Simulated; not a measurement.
Start of a relaxation of cubic ZrO2 (1 1 1) on 3C silicon carbide (1 1 1) (film strained to the substrate, faces as cut), prepared with a machine-learned potential:

```
CELL_PARAMETERS angstrom
      6.19426     0.00000    -0.01397
      3.09713     5.36438     0.01662
     -1.74001     0.79238    28.80342
ATOMIC_POSITIONS crystal
  C  0.95852 0.10432 0.02691
  C  0.46434 0.22390 0.02915
  C  0.90018 0.88682 0.02907
  C  0.62092 0.98273 0.01738
  C  0.67113 0.92960 0.11807
  C  0.17039 0.92078 0.11574
  C  0.67126 0.42016 0.11284
  C  0.15165 0.42475 0.10897
  C  0.37998 0.57417 0.20074
  C  0.88327 0.57563 0.20161
  C  0.37793 0.08200 0.20181
  C  0.88266 0.08015 0.20247
  C  0.08834 0.22874 0.28935
  C  0.58648 0.22906 0.28890
  C  0.08749 0.72812 0.28948
  C  0.58603 0.72837 0.28846
  C  0.78353 0.88112 0.37679
  C  0.28998 0.87844 0.37737
  C  0.78722 0.37936 0.37541
  C  0.29056 0.37708 0.37739
  C  0.49146 0.52726 0.46422
  C  0.98650 0.53542 0.46092
  C  0.48478 0.03014 0.46990
  C  0.98650 0.02552 0.46154
  Si 0.98577 0.76861 0.09392
  Si 0.50069 0.76195 0.09892
  Si 0.98774 0.23719 0.08734
  Si 0.48343 0.26566 0.09200
  Si 0.70651 0.41411 0.17995
  Si 0.20051 0.41479 0.17708
  Si 0.70698 0.91631 0.18268
  Si 0.20667 0.91416 0.18133
  Si 0.41130 0.06670 0.26719
  Si 0.91278 0.06602 0.26797
  Si 0.41037 0.56526 0.26653
  Si 0.91271 0.56519 0.26725
  Si 0.11218 0.71634 0.35544
  Si 0.61161 0.71754 0.35413
  Si 0.11550 0.21523 0.35485
  Si 0.61200 0.21599 0.35440
  Si 0.81496 0.36543 0.43959
  Si 0.31821 0.36214 0.44288
  Si 0.80134 0.87318 0.44263
  Si 0.31742 0.86557 0.44283
  Si 0.36766 0.08628 0.53125
  Si 0.98764 0.05340 0.52537
  Si 0.61559 0.46520 0.52626
  Si 0.99503 0.51209 0.52395
  O  0.00187 0.34423 0.62280
  O  0.30436 0.66882 0.61617
  O  0.52542 0.00346 0.58628
  O  0.67513 0.29893 0.66202
  O  0.90643 0.76292 0.66661
  O  0.37464 0.97650 0.67076
  O  0.32068 0.36941 0.70816
  O  0.70752 0.61093 0.72070
  O  0.02495 0.00915 0.72077
  O  0.10403 0.30459 0.77507
  O  0.36614 0.64386 0.77242
  O  0.69108 0.98605 0.76519
  O  0.73605 0.29213 0.81993
  O  0.04209 0.66901 0.82363
  O  0.43490 0.93920 0.82623
  O  0.40257 0.30648 0.87527
  O  0.77868 0.58354 0.87984
  O  0.10144 0.97114 0.87994
  O  0.15281 0.26255 0.94051
  O  0.44956 0.61223 0.93182
  O  0.77295 0.95340 0.92734
  O  0.81834 0.28131 0.98934
  O  0.05361 0.69013 0.99743
  O  0.53186 0.82853 0.99627
  Zr 0.34318 0.32011 0.63041
  Zr 0.65967 0.65196 0.63624
  Zr 0.03441 0.99699 0.64355
  Zr 0.66064 0.31549 0.73805
  Zr 0.01708 0.65998 0.74112
  Zr 0.37221 0.96347 0.74602
  Zr 0.08500 0.29421 0.84564
  Zr 0.40495 0.63065 0.84916
  Zr 0.74890 0.97709 0.85252
  Zr 0.47431 0.28233 0.95781
  Zr 0.81314 0.59189 0.95256
  Zr 0.14512 0.93646 0.95922
```

Computed with PBE (plane waves to 420 eV, PAW). Scalar-relativistic, without spin–orbit coupling; the runs are not spin-polarised. Its k-point mesh 4×4×1, Fermi–Dirac width 0.05 eV.

Held fixed: cell quantities a, b, gamma; free forces relaxed under 0.04 eV/Å.

Q: What does it relax into, and how much energy is released?

A: The energy falls by 5.263 eV, and the end has space group P1.

```
CELL_PARAMETERS angstrom
      6.19317    -0.00009    -0.11655
      3.09599     5.36429    -0.09087
     -2.21634     0.49006    28.97835
ATOMIC_POSITIONS crystal
  C  0.95988 0.11113 0.03291
  C  0.44406 0.16006 0.03111
  C  0.90878 0.89397 0.02788
  C  0.64283 0.98781 0.00981
  C  0.64871 0.89980 0.11577
  C  0.15851 0.89626 0.11733
  C  0.64936 0.39359 0.11643
  C  0.13684 0.40825 0.11148
  C  0.35510 0.55965 0.20286
  C  0.85548 0.56098 0.20269
  C  0.35527 0.06493 0.20219
  C  0.85852 0.05898 0.20349
  C  0.06612 0.22239 0.29021
  C  0.56444 0.22246 0.29015
  C  0.06432 0.72230 0.29102
  C  0.56281 0.72438 0.28939
  C  0.76756 0.88661 0.37816
  C  0.27472 0.88371 0.37806
  C  0.77185 0.38567 0.37565
  C  0.27567 0.38306 0.37843
  C  0.49180 0.54234 0.46562
  C  0.98026 0.54779 0.46275
  C  0.47492 0.04880 0.46939
  C  0.97682 0.04747 0.46197
  Si 0.96810 0.75245 0.09320
  Si 0.48034 0.72429 0.09482
  Si 0.96903 0.22564 0.09307
  Si 0.46655 0.23485 0.09327
  Si 0.67951 0.39277 0.18139
  Si 0.17420 0.39963 0.17930
  Si 0.67989 0.89606 0.18100
  Si 0.18208 0.89470 0.18169
  Si 0.38689 0.05945 0.26765
  Si 0.88831 0.05657 0.26871
  Si 0.38628 0.55669 0.26829
  Si 0.88768 0.55716 0.26822
  Si 0.09444 0.71944 0.35667
  Si 0.59407 0.72050 0.35481
  Si 0.09774 0.21845 0.35561
  Si 0.59518 0.21895 0.35531
  Si 0.80556 0.38043 0.44022
  Si 0.30682 0.38228 0.44414
  Si 0.79740 0.88396 0.44413
  Si 0.30452 0.87779 0.44373
  Si 0.36429 0.11034 0.53093
  Si 0.99110 0.08208 0.52703
  Si 0.61773 0.48492 0.52986
  Si 0.99966 0.51458 0.52772
  O  0.98500 0.32612 0.61411
  O  0.31459 0.68201 0.61618
  O  0.50748 0.03916 0.58465
  O  0.67094 0.27701 0.65859
  O  0.93009 0.73135 0.64967
  O  0.37433 0.00012 0.66941
  O  0.31219 0.43278 0.70561
  O  0.72904 0.61405 0.72263
  O  0.03873 0.99488 0.71730
  O  0.16004 0.29001 0.77159
  O  0.37709 0.65877 0.77504
  O  0.69475 0.00989 0.76026
  O  0.78117 0.30812 0.81128
  O  0.01910 0.66910 0.81926
  O  0.48381 0.95067 0.82597
  O  0.44013 0.34649 0.87032
  O  0.81984 0.52986 0.88183
  O  0.13589 0.97140 0.86826
  O  0.20542 0.28677 0.93980
  O  0.48983 0.64205 0.93923
  O  0.76469 0.95557 0.91543
  O  0.86347 0.26169 0.98946
  O  0.06778 0.72314 0.99247
  O  0.47806 0.69075 0.03860
  Zr 0.29199 0.37629 0.63523
  Zr 0.65164 0.67636 0.61750
  Zr 0.03542 0.00311 0.64459
  Zr 0.67218 0.32487 0.73305
  Zr 0.02808 0.66411 0.74754
  Zr 0.39461 0.94859 0.74347
  Zr 0.12801 0.29078 0.84215
  Zr 0.46133 0.65355 0.85003
  Zr 0.78292 0.01491 0.84464
  Zr 0.53314 0.28000 0.94721
  Zr 0.85192 0.60936 0.95099
  Zr 0.27473 0.95707 0.98813
```
